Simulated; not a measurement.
Results of PBE-D4 (plane waves, PAW) for cubic perovskite RbZnF₃.

Run with plane-wave cutoff 500 eV, 10×10×10 k mesh, Fermi–Dirac smearing 0.05 eV, scalar-relativistic PAW data made under PBE.

Cell (relaxed at this level):

```
CELL_PARAMETERS angstrom
      4.16446     0.00000     0.00000
      0.00000     4.16446     0.00000
      0.00000     0.00000     4.16446
ATOMIC_POSITIONS crystal
  Rb 0.00000 0.00000 0.00000
  Zn 0.50000 0.50000 0.50000
  F  0.50000 0.00000 0.50000
  F  0.00000 0.50000 0.50000
  F  0.50000 0.50000 0.00000
```

Q: Predict the band gap.

A: 
* **band gap**: 3.75 eV (on the SCF k mesh)

Spin–orbit coupling is not included.

The computed numbers hold no vibrational or temperature effects.

Cost on a shared machine: about 40 core-seconds (a rough figure).
